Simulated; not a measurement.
**AlAs in the wurtzite structure (space group P6_3mc, No. 186; a model cell, its experimental status unchecked)**

```xyz
4
Lattice="4.0412 0.0000 0.0000 -2.0206 3.4998 0.0000 0.0000 0.0000 6.6434" Properties=species:S:1:pos:R:3 pbc="T T T"
Al     2.0206     1.1666     6.6424
Al     0.0000     2.3332     3.3207
As     2.0206     1.1666     4.1545
As     0.0000     2.3332     0.8328
```

The values are results of PBE/PAW, no spin-orbit coupling, earlier PAW set, not measurements. k-mesh 9×9×5 (Γ-centred); smearing 0.05 eV (Fermi–Dirac).

| Property | Result |
|---|---|
| Volume per atom | 23.49 Å³ |
| Density | 3.60 g/cm³ |
| Band gap | 1.70 eV, direct at Γ |
| Electron mass | 1.0 mₑ along c, 0.13 mₑ across |
| Total energy | -2697.306 eV/atom (σ→0; compares only within this code and set-up) |

Effective masses come from finite differences of ±0.01 Å⁻¹. Stability against distortions was not tested. This is not the structure that AlAs has at room temperature and ambient pressure.
